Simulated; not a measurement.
Terminations of the (111) surface of fcc Ir, measured from the surface 'clean 1x1'. Atoms come from or go to: Ag: fcc Ag, Fe: bcc Fe, ferromagnetic, Ge: germanium, Ir: fcc Ir, Mg: hcp Mg, Mo: bcc Mo, Pb: fcc Pb, Pt: fcc Pt, Ru: hcp Ru, Sn: beta tin, Ti: hcp Ti, Zn: hcp Zn. ΔE is the energy of forming the row's surface from that one (negative: more stable at these reservoirs); the vacuum level's shift is aligned on the shared bottom. No zero-point or thermal terms. These are constructed structures in small cells; real faces may alloy, dewet or reconstruct in larger ones, and not all known structures of the face are among them. Slabs of about 11 Å, Fermi-Dirac smearing of 0.1 eV. Bottom of the slabs: a bare face, its two planes held. Relaxed from the named starts with such symmetry as they have, on meshes of like density; energies extrapolated to zero smearing; spin only where a row says so; no spin-orbit coupling, no U. Brackets mark spin-polarised runs, whose order is one that fits the cell. A dash marks a value that is undefined for that row (no clear gap, or no work function of a gapped slab) or was not read reliably on its mesh.

Method: PBE (plane waves to 420 eV, PAW).

```json
[
 {"surface": "a pseudomorphic layer of Pt in the host's stacking", "atoms added per 1x1": "+1 Pt", "ΔE per 1x1 (eV)": "-0.36", "shift of the vacuum level (eV)": "0.04", "work function (eV)": "5.53"},
 {"surface": "a layer of Sn in place of the second plane", "atoms added per 1x1": "-1 Ir, +1 Sn", "ΔE per 1x1 (eV)": "1.71", "shift of the vacuum level (eV)": "-0.07", "work function (eV)": "5.39"},
 {"surface": "a layer of Mg in place of the second plane", "atoms added per 1x1": "-1 Ir, +1 Mg", "ΔE per 1x1 (eV)": "(withheld)", "shift of the vacuum level (eV)": "0.00", "work function (eV)": "5.48"},
 {"surface": "a layer of Fe in place of the third plane [spin, 2.2 μB a cell]", "atoms added per 1x1": "+1 Fe, -1 Ir", "ΔE per 1x1 (eV)": "(withheld)", "shift of the vacuum level (eV)": "0.03", "work function (eV)": "5.53"},
 {"surface": "a layer of Ag in place of the third plane", "atoms added per 1x1": "+1 Ag, -1 Ir", "ΔE per 1x1 (eV)": "0.73", "shift of the vacuum level (eV)": "0.17", "work function (eV)": "5.58"},
 {"surface": "a pseudomorphic layer of Ru in the host's stacking", "atoms added per 1x1": "+1 Ru", "ΔE per 1x1 (eV)": "0.17", "shift of the vacuum level (eV)": "-0.40", "work function (eV)": "5.10"},
 {"surface": "(√3x√3)R30° surface alloy, Pb on one Ir site of the top plane (3 Ir–Pb bonds broke)", "atoms added per 1x1": "-0.333 Ir, +0.333 Pb", "ΔE per 1x1 (eV)": "-0.23", "shift of the vacuum level (eV)": "-1.64", "work function (eV)": "3.87"},
 {"surface": "a layer of Ti in place of the second plane", "atoms added per 1x1": "-1 Ir, +1 Ti", "ΔE per 1x1 (eV)": "-1.56", "shift of the vacuum level (eV)": "-0.66", "work function (eV)": "4.80"},
 {"surface": "a pseudomorphic layer of Zn in the host's stacking", "atoms added per 1x1": "+1 Zn", "ΔE per 1x1 (eV)": "-0.76", "shift of the vacuum level (eV)": "-1.01", "work function (eV)": "4.49"},
 {"surface": "(√3x√3)R30° surface alloy, Ge on one Ir site of the top plane", "atoms added per 1x1": "+0.333 Ge, -0.333 Ir", "ΔE per 1x1 (eV)": "(withheld)", "shift of the vacuum level (eV)": "-0.65", "work function (eV)": "4.86"},
 {"surface": "a pseudomorphic layer of Mo in the host's stacking", "atoms added per 1x1": "+1 Mo", "ΔE per 1x1 (eV)": "(withheld)", "shift of the vacuum level (eV)": "-0.40", "work function (eV)": "5.12"},
 {"surface": "a layer of Ge in place of the third plane", "atoms added per 1x1": "+1 Ge, -1 Ir", "ΔE per 1x1 (eV)": "0.42", "shift of the vacuum level (eV)": "0.28", "work function (eV)": "5.79"}
]
```

Q: Complete the blanks.

A: 
- a layer of Mg in place of the second plane, ΔE per 1x1 (eV): -0.61
- a layer of Fe in place of the third plane [spin, 2.2 μB a cell], ΔE per 1x1 (eV): -0.01
- (√3x√3)R30° surface alloy, Ge on one Ir site of the top plane, ΔE per 1x1 (eV): -0.25
- a pseudomorphic layer of Mo in the host's stacking, ΔE per 1x1 (eV): 0.09
